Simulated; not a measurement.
# Smallest direct gap on the k points sampled of cubic perovskite CsPbF₃ at several levels of theory

No measured value is used here.

```json
[
 {"level (code)": "LDA+SOC", "value (eV)": "1.46"},
 {"level (code)": "BLYP", "value (eV)": "2.81"},
 {"level (code)": "HSE06+SOC", "value (eV)": "2.60"},
 {"level (code)": "Hartree–Fock", "value (eV)": "9.91"},
 {"level (code)": "G0W0@PBEsol", "value (eV)": "4.72"}
]
```

Computed values are for a static lattice. Levels without +SOC have no spin–orbit coupling; where heavier elements are present it shifts gaps, mostly down, and can invert bands.  G0W0@PBEsol: filled d or f shells below the valence bands can shift G0W0 gaps through exchange with them, which wasn't tested here. Values are at a fixed cell, not relaxed at this level and not confirmed as the measured one; G0W0@PBEsol at the measured cell. Cutoffs and k meshes differ between the levels. The program's density-functional and Hartree–Fock values are scalar-relativistic unless marked +SOC, with PAW data made under PBE.

The program is a first-principles code.
